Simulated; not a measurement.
# Si, alloy series

Start from Si (space group P6_3/mmc, No. 194; a = 3.8249 Å, c = 6.3247 Å).

The other end (x = 1) is C in the same hexagonal diamond (lonsdaleite) structure, not graphite (space group P6_3/mmc, No. 194): 5.63 Å³/atom, gap 3.05 eV.

C replaces a fraction x of Si; each row is one arrangement (x, atoms in the cell, starting space group or random), fully relaxed.

All numbers come from PBEsol, no spin-orbit coupling.

Notes on the quantities. mixing energy: energy per atom relative to the linear interpolation between the two ends (good to about 0.01 eV, as the k-meshes differ); deviation of the volume from the linear: relative to the linear (Vegard-type) interpolation.

| case | band gap | mixing energy | shortest interatomic distance | deviation of the volume from the linear | density |
|---|---|---|---|---|---|
| base | 0.30 eV | – | 2.348 Å | – | 2.33 g/cm³ |
| x(C) = 0.25, 8 atoms, P-6m2 | zero | +0.27 eV/atom | 1.905 Å | -11.3 % | 2.74 g/cm³ |
| x(C) = 0.375, 8 atoms, P3m1 | ___ | ___ | ___ | ___ | 3.07 g/cm³ |
| x(C) = 0.625, 8 atoms, Pm | zero | +0.56 eV/atom | 1.579 Å | -17.4 % | 3.29 g/cm³ |
| x(C) = 0.75, 8 atoms, P2/m | 0.27 eV | +0.696 eV/atom | 1.556 Å | -10.8 % | 3.23 g/cm³ |
| x(C) = 0.75, 8 atoms, Pmm2 | zero | +0.62 eV/atom | 1.542 Å | -11.0 % | 3.24 g/cm³ |

Q: What belongs in the blanks?

A: 
- x(C) = 0.375, 8 atoms, P3m1, band gap: zero
- x(C) = 0.375, 8 atoms, P3m1, mixing energy: +0.03 eV/atom
- x(C) = 0.375, 8 atoms, P3m1, shortest interatomic distance: 1.891 Å
- x(C) = 0.375, 8 atoms, P3m1, deviation of the volume from the linear: -18.4 %

Each row is one ordered arrangement in a small cell, which overstates ordering effects compared with a random alloy. No symmetry-breaking start was tried, so stability is untested. A zero or small gap at this level can be the functional's error rather than a property of the material.
